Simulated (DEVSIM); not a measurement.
System: W/ZrO2/SiO2/p-Si capacitor, at 300 K.

```tsv
layer (left to right)	material	thickness (nm)	Na (cm⁻³)
1	ZrO2	3.60	-
2	SiO2	0.770	-
3	Si	910	4e17
```

Metal gate on the left, work function 4.6 eV. Fixed charge at the semiconductor interface 1.4e11 cm⁻² (in units of +e); no interface traps.

The device is made up for the run: typed textbook-type constants, with dimensions and the other settings drawn at random. Values at 300 K.

```
parameter      ZrO2  SiO2       Si
-------------  ----  ----  -------
gap (eV)        5.7     9    1.124
affinity (eV)   2.6   0.9     4.05
permittivity     25   3.9     11.7
Nc (cm⁻³)         -     -  2.86e19
Nv (cm⁻³)         -     -   3.1e19
```

Simulated with DEVSIM: 1D Poisson equation in equilibrium, Boltzmann statistics, complete ionisation; no quantum confinement or tunnelling. Metal contacts follow the ideal Schottky-Mott rule: no Fermi-level pinning, no interface dipoles.

Q: Tabulate band edges, carrier densities and field at 0.2 V on the gate.

A: Energies count from the Fermi level of the right contact; mesh points crowd at the junctions.

| x (μm) | Ec (eV) | Ev (eV) | n (cm⁻³) | p (cm⁻³) | field (V/cm) |
|---|---|---|---|---|---|
| 0.000 | 1.800 | -3.900 | < 1e2 | < 1e2 | 110000 |
| 0.0008937 | 1.810 | -3.890 | < 1e2 | < 1e2 | 110000 |
| 0.001978 | 1.822 | -3.878 | < 1e2 | < 1e2 | 110000 |
| 0.003021 | 1.833 | -3.866 | < 1e2 | < 1e2 | 110000 |
| 0.003943 | 3.565 | -5.435 | < 1e2 | < 1e2 | 710000 |
| 0.004410 | 0.445 | -0.679 | 9.4e11 | 1.2e8 | 260000 |
| 0.005573 | 0.475 | -0.649 | 3.0e11 | 3.9e8 | 250000 |
| 0.008906 | 0.555 | -0.569 | 1.3e10 | 8.7e9 | 230000 |
| 0.01441 | 0.673 | -0.451 | 1.4e8 | 8.3e11 | 200000 |
| 0.02525 | 0.850 | -0.274 | 150000 | 7.7e14 | 130000 |
| 0.04655 | 0.997 | -0.127 | 510 | 2.3e17 | 21000 |
| 0.1112 | 1.012 | -0.112 | 290 | 4.0e17 | ≈ 0 |
| 0.2156 | 1.012 | -0.112 | 290 | 4.0e17 | ≈ 0 |
| 0.4209 | 1.012 | -0.112 | 290 | 4.0e17 | ≈ 0 |
| 0.7129 | 1.012 | -0.112 | 290 | 4.0e17 | ≈ 0 |
| 0.8125 | 1.012 | -0.112 | 290 | 4.0e17 | ≈ 0 |
| 0.8631 | 1.012 | -0.112 | 290 | 4.0e17 | ≈ 0 |
| 0.8889 | 1.012 | -0.112 | 290 | 4.0e17 | ≈ 0 |
| 0.9045 | 1.012 | -0.112 | 290 | 4.0e17 | ≈ 0 |
| 0.9099 | 1.012 | -0.112 | 290 | 4.0e17 | ≈ 0 |
| 0.9127 | 1.012 | -0.112 | 290 | 4.0e17 | ≈ 0 |
| 0.9144 | 1.012 | -0.112 | 290 | 4.0e17 | ≈ 0 |
